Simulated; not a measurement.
Start from BaTiO3 (space group P4mm, No. 99; a = 3.972 Å, c = 4.113 Å).

The values are results of r2SCAN, PAW, 500 eV (without spin-orbit coupling), not measurements.

Now apply this change: hole doping at 2.0×10^21 cm⁻³ (0.130 per cell), with a uniform compensating background at fixed cell and a 300 K Fermi–Dirac width.

**Question.** What happens to the Fermi level from band edge and largest internal atomic displacement?

**Answer.** The Fermi level relative to the doped band's edge (positive inside the band; to 0.05 eV) comes out as +0.20 eV; the largest internal atomic displacement comes out as 0.006 Å.

Charged cell with a jellium background: band edges are those of the host's band count, energies are not comparable with the neutral cell, and many-body gap narrowing is missing. Relaxations started from symmetric cells, and stability against distortions was not tested. The final runs are not spin-polarised.
